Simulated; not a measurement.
Starting structure for OH on the 1x1 (10-10) surface of wurtzite ZnO (cut with top plane O + Zn), one in a 1x1 cell, started at the site 'hollow O-O-Zn-Zn-Zn'.

Host crystal: wurtzite ZnO, with a band gap (PBE, scalar-relativistic without spin-orbit coupling).

```
CELL_PARAMETERS angstrom
      3.27949     0.00000     0.00000
      0.00000     5.29379     0.00000
      0.00000     0.00000    28.50000
ATOMIC_POSITIONS crystal
  O  0.50000 0.37743 0.33452
  Zn 0.50000 0.03125 0.34633
  O  0.00000 0.87215 0.36753
  Zn 0.00000 0.49479 0.36289
  O  0.00000 0.37176 0.43285
  Zn 0.00000 0.99599 0.43628
  O  0.50000 0.87015 0.46746
  Zn 0.50000 0.49048 0.46515
  O  0.50000 0.37015 0.53254
  Zn 0.50000 0.99048 0.53485
  O  0.00000 0.87176 0.56715
  Zn 0.00000 0.49599 0.56372
  O  0.00000 0.37215 0.63247
  Zn 0.00000 0.99479 0.63711
  O  0.50000 0.87743 0.66548
  Zn 0.50000 0.53125 0.65367
  O  0.00000 0.65953 0.69285
  H  0.16771 0.65953 0.72092
```

Method: PBE (plane waves to 420 eV, PAW).

Slab: 18 atoms, 9.4 Å thick at the start under the adsorbate (thin: gaps and levels are the slab's own); k 6x4x1, smearing 0.01 eV, dipole-corrected; 8 atoms held, the rest relaxed; no symmetry held; spin-polarised, no spin-orbit, no U, no dispersion correction. Held atoms (counted from 1): 1, 2, 3, 4, 5, 6, 7, 8.

Which atoms move most when this structure relaxes, how far, and what energy is gained?

the energy falls by 2.26 eV. The run ends with a moment of 0.6 μB a cell, a value that depends on the mesh. At the end it is bonded to 2 Zn. In PBE it is, or lies within 0.03 eV of, the lowest of the starts that converged. Moves over a fifth of the largest (Å, atoms counted from 1):

```csv
atom,Δx,Δy,Δz
O17,0.19,-0.95,0.71
H18,-0.33,-0.34,0.67
Zn16,0.13,-0.19,0.62
O15,0.04,-0.10,-0.25
```

Path of the relaxation:

```json
[
 {"step": "1", "E − E_final (eV)": "2.256"},
 {"step": "2", "E − E_final (eV)": "1.339"},
 {"step": "4", "E − E_final (eV)": "0.461"},
 {"step": "5", "E − E_final (eV)": "0.248"},
 {"step": "6", "E − E_final (eV)": "0.096"},
 {"step": "7", "E − E_final (eV)": "0.015"},
 {"step": "9", "E − E_final (eV)": "0.000"},
 {"step": "10", "E − E_final (eV)": "0.000"}
]
```
